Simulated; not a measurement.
Consider BeSe in the zinc blende structure (space group F-43m, No. 216; a = 5.1289 Å).

The other end (x = 1) is BeS in the zinc blende structure (space group F-43m, No. 216): 14.15 Å³/atom, gap 2.91 eV.

Computed with an electronic-structure code, PBEsol, PAW, cutoff 420 eV, no spin-orbit coupling.

Base values:

The shortest interatomic distance is 2.221 Å and the band gap comes out as 2.47 eV.

Modification: a fraction x = 0.75 of the Se sites is given to S, ordered in a cell of 8 atoms (starting symmetry Pmm2) and fully relaxed.

Starting cell:

```
CELL_PARAMETERS angstrom
      0.00000    -2.45695    -2.45695
     -4.91391     0.00000     0.00000
      0.00000     4.91391    -4.91391
ATOMIC_POSITIONS crystal
  Se 0.50000 0.25000 0.00000
  S  0.00000 0.75000 0.75000
  S  0.50000 0.25000 0.50000
  S  0.00000 0.75000 0.25000
  Be 0.00000 0.00000 0.00000
  Be 0.50000 0.50000 0.75000
  Be 0.00000 0.00000 0.50000
  Be 0.50000 0.50000 0.25000
```

Q: Predict the new shortest interatomic distance and band gap.

A: The shortest interatomic distance drops by 0.133 Å, from 2.221 Å to 2.088 Å; the band gap decreases by 0.032 eV (2.47 eV → 2.43 eV).

Each cell is one ordered arrangement of few atoms, which overstates ordering effects compared with a random alloy. Gaps are read on the SCF mesh and a high-symmetry path. No phonon test of stability was made.
